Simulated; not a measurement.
A 64-atom cell of Sb on the N site in zinc-blende GaN, charge +1, off equilibrium (a step of a relaxation). All values below come from PBE, PAW (plane waves to 420 eV). 2×2×2 shifted k-points, spin-polarised from a moment of 1 μB. The relaxation began from the geometry relaxed at the charge before, with small random moves. Other starts of this defect can end lower.

```
64
Lattice="9.097 0.000 0.000 0.000 0.000 -9.097 0.000 9.097 0.000" Properties=species:S:1:pos:R:3 pbc="T T T"
Ga    -0.006    -0.037    -0.025
Ga    -0.210     2.027    -2.490
Ga     2.502     2.015     0.203
Ga     2.271     0.024    -2.293
Sb     1.123     3.433    -1.163
N      1.164     1.030    -3.487
N      3.465     1.045    -1.122
N      3.495     3.432    -3.526
Ga    -0.265     4.801     0.222
Ga    -0.034     6.843    -2.284
Ga     2.299     6.837     0.020
Ga     2.517     4.806    -2.535
N      1.139     7.955    -1.137
N      1.165     5.756    -3.485
N      3.514     5.798    -1.139
N      3.423     7.961    -3.425
Ga    -0.020    -0.053    -4.594
Ga     0.015     2.273    -6.852
Ga     2.301     2.266    -4.535
Ga     2.288    -0.054    -6.780
N      1.133     3.408    -5.694
N      1.106     1.033    -7.863
N      3.417     1.120    -5.683
N      3.474     3.386    -7.859
Ga    -0.007     4.576    -4.577
Ga    -0.018     6.862    -6.777
Ga     2.283     6.868    -4.598
Ga     2.267     4.569    -6.794
N      1.139     7.954    -5.691
N      1.143     5.767    -7.843
N      3.416     5.688    -5.691
N      3.418     7.948    -7.951
Ga     4.587    -0.048     0.013
Ga     4.577     2.266    -2.253
Ga     6.784     2.277     0.013
Ga     6.776    -0.043    -2.296
N      5.679     3.405    -1.140
N      5.675     1.129    -3.422
N      7.870     1.013    -1.136
N      7.885     3.415    -3.466
Ga     4.554     4.519    -0.026
Ga     4.593     6.863    -2.298
Ga     6.780     6.867     0.015
Ga     6.820     4.534    -2.245
N      5.686     7.952    -1.142
N      5.694     5.691    -3.423
N      7.889     5.799    -1.134
N      7.951     7.950    -3.419
Ga     4.545    -0.003    -4.553
Ga     4.595     2.255    -6.786
Ga     6.776     2.261    -4.598
Ga     6.824    -0.005    -6.825
N      5.685     3.404    -5.692
N      5.685     1.127    -7.952
N      7.946     1.123    -5.697
N      7.903     3.400    -7.860
Ga     4.588     4.564    -4.595
Ga     4.544     6.823    -6.822
Ga     6.821     6.822    -4.549
Ga     6.781     4.561    -6.783
N      5.687     7.955    -5.693
N      5.676     5.692    -7.950
N      7.950     5.693    -5.689
N      7.946     7.958    -7.956
```

Q: Which atoms (counted from 1) feel the largest forces, and how much energy is released by the end of this relaxation?

A: 
```json
[
 {"atom": "Ga2", "Fx": "-0.82", "Fy": "-0.84", "Fz": "-0.61", "size (eV/Å)": "1.32"},
 {"atom": "N8", "Fx": "-0.09", "Fy": "-0.50", "Fz": "1.02", "size (eV/Å)": "1.14"},
 {"atom": "Ga4", "Fx": "0.18", "Fy": "-1.03", "Fz": "0.31", "size (eV/Å)": "1.09"},
 {"atom": "Ga3", "Fx": "-0.05", "Fy": "-0.11", "Fz": "1.03", "size (eV/Å)": "1.03"},
 {"atom": "N22", "Fx": "0.40", "Fy": "0.30", "Fz": "-0.86", "size (eV/Å)": "0.99"},
 {"atom": "N15", "Fx": "-0.50", "Fy": "-0.84", "Fz": "0.10", "size (eV/Å)": "0.98"}
]
```
Relaxation lowers the energy by 0.43 eV.
